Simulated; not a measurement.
**Fault energy of cubic Rh on sliding a {111} slip plane along <112>**

Cell of 9 layers at fixed height, atoms free along the normal alone. Materials are held in the type named, stable or not.

Method: PBE (plane waves to 420 eV, PAW). Scalar-relativistic, without spin–orbit coupling.

```tsv
slide (a/6<112>)	γ (mJ/m²)
0.2	175
0.4	405
0.5	455
0.6	455
0.8	325
1.25	490
1.5	950
1.75	___
```

Q: Some entries are withheld; supply them.

A: 
- 1.75, γ (mJ/m²): 1080
